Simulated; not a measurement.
InSe on InSe (facing atoms over hollows or bridges), space group P3m1.

```yaml
crystal:
  lattice:
    - [4.02908, 0.00000, 0.00000]
    - [-2.01454, 3.48929, 0.00000]
    - [0.00000, 0.00000, 31.86000]
  atoms:
    - { symbol: Se, position: [0.66667, 0.33333, 0.26654] }
    - { symbol: In, position: [0.33333, 0.66667, 0.30749] }
    - { symbol: In, position: [0.33333, 0.66667, 0.39605] }
    - { symbol: Se, position: [0.66667, 0.33333, 0.43701] }
    - { symbol: Se, position: [0.00000, 0.00000, 0.56299] }
    - { symbol: In, position: [0.66667, 0.33333, 0.60395] }
    - { symbol: In, position: [0.66667, 0.33333, 0.69251] }
    - { symbol: Se, position: [0.00000, 0.00000, 0.73346] }
```

These are PBE (plane waves to 420 eV, PAW) values and carry that method's errors. No spin–orbit coupling; PBE gaps are too small against experiment. Its k-point mesh 9×9×1, Fermi–Dirac width 0.01 eV. A dipole correction is on. The atoms were relaxed in a fixed cell without a dispersion term, which leaves the layers too far apart and their levels too weakly split. The top of the valence band is the highest level on the k-point mesh.

Task: List the levels next to the gap at Γ of this cell's own (folded) zone, from the top of the valence band (the table ends after a fixed count of bands, which can cut a degenerate set).

Result: 
```csv
band,E − E_v (eV)
v4,-0.472
v3,-0.472
v2,-0.383
v1,-0.034
c1,1.363
c2,1.693
c3,2.713
c4,2.758
```
